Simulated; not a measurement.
Unnamed-code run on LaGe₂Pd₂ (I4/mmm, 5 atoms in the cell): self-consistent single point.

Method: LDA (PW92), PAW files made with PBE (plane waves; the unnamed code).

```xyz
5
Lattice="-2.1948 2.1948 5.0520 2.1948 -2.1948 5.0520 2.1948 2.1948 -5.0520" Properties=species:S:1:pos:R:3 pbc="T T T"
La     0.0000     0.0000     0.0000
Ge     0.0000     0.0000     6.3063
Ge     0.0000     0.0000     3.7978
Pd     2.1948     0.0000     2.5260
Pd     0.0000     2.1948     2.5260
```

Reference input (self-consistent single point, DFT, PBEsol, plane waves, PAW files made with PBE): kpoints.mp_grid.grid = 7 7 7; hamiltonian.xc = pbesol; hamiltonian.pseudopotentials = {kind: paw} (the program's default PAW files); scf.occupations.method = fermi_dirac; scf.occupations.width = 0.1 eV. This run's input differs from it in these lines:

Unnamed-code input:
```diff
@@ -14,3 +14,3 @@
 hamiltonian:
-  xc: pbesol
+  xc: lda
   pseudopotentials: { paw: { folder: ./paw }, kind: paw }
```

Output, abridged:

```
SCF iter   1: F=—  HF=-28248.115120 eV  |F-HF|=—  |Δ(HF+E_count)|=         —  Δρ=1.06e0  dr2=2.04e3  ethr=3.10e-3  ⟨swp⟩=5.8  Hψ=5742  notcnv=0
all-band conjugate gradients solve this SCF's bands
preconditioner: auto → Kerker (q_TF=auto, 2.612 Å⁻¹)
SCF iter   2: F=—  HF=-28202.051939 eV  |F-HF|=—  |Δ(HF+E_count)|=    4.61e1  Δρ=7.01e-2  dr2=3.59e0  ethr=3.10e-3  ⟨swp⟩=4.0  Hψ=5052  notcnv=0
   [... lines left out ...]
SCF iter  10: F=—  HF=-28201.418629 eV  |F-HF|=—  |Δ(HF+E_count)|=   2.94e-3  Δρ=1.40e-4  dr2=3.22e-5  ethr=1.24e-5  ⟨swp⟩=3.3  Hψ=3468  notcnv=0
SCF iter  11: F=—  HF=-28201.418630 eV  |F-HF|=—  |Δ(HF+E_count)|=   1.12e-6  Δρ=4.91e-5  dr2=3.20e-6  ethr=4.30e-8  ⟨swp⟩=2.5  Hψ=3206  notcnv=0
SCF iter  12: F=—  HF=-28201.418630 eV  |F-HF|=—  |Δ(HF+E_count)|=   6.80e-7  Δρ=1.51e-5  dr2=2.19e-7  ethr=4.27e-9  ⟨swp⟩=2.0  Hψ=3125  notcnv=0
SCF iter  13: F=-28201.418630 eV  HF=-28201.418630 eV  |F-HF|=7.95e-9  |Δ(HF+E_count)|=   6.09e-8  Δρ=3.62e-6  dr2=1.25e-8  ethr=1.33e-10  ⟨swp⟩=9.8  Hψ=9483  notcnv=0
SCF 1 converged in 13 iterations: F = -28201.418630 eV  dr2 = 1.25e-8
Free energy (F): -28201.418630 eV
Internal energy: -28201.317588 eV  (E = F + TS)
E sigma→0 (E₀):  -28201.368109 eV
Entropy (-TS):   -0.101041 eV (-20.208 meV/atom)
Fermi energy:    14.154501 eV
--- Forces (eV/Å), atoms counted from 1 ---
  atom   1  La     0.00000000     0.00000000     0.00000000
  atom   2  Ge     0.00000000     0.00000000     0.30193228
  atom   3  Ge     0.00000000    -0.00000000    -0.30193228
  atom   4  Pd    -0.00000000     0.00000000     0.00000000
  atom   5  Pd    -0.00000000     0.00000000     0.00000000
--- Stress (GPa, compression-positive) ---
       -6.386994       0.000000       0.000000
        0.000000      -6.386994       0.000000
        0.000000       0.000000      -5.427690
  P = ⅓ Tr σ = -6.0672 GPa (-60.672 kbar)
  The stress holds the Pulay correction. Without it, at fixed plane waves, as pw.x and ABINIT print it: P = -6.0988 GPa
```

The run converged in 13 iterations. Against the reference run the pressure goes from -3.01 to -6.07 GPa and the largest force goes from 0.176 to 0.302 eV/Å.

The starting cell comes from a database of computed structures (which also holds hypothetical and non-ambient phases and stackings), without a prior relaxation at this level. Spin polarisation is off. With a pressure of about -6 GPa the cell is away from its equilibrium volume at this level. The unnamed code's pressure includes its estimate of the finite-basis (Pulay) stress.
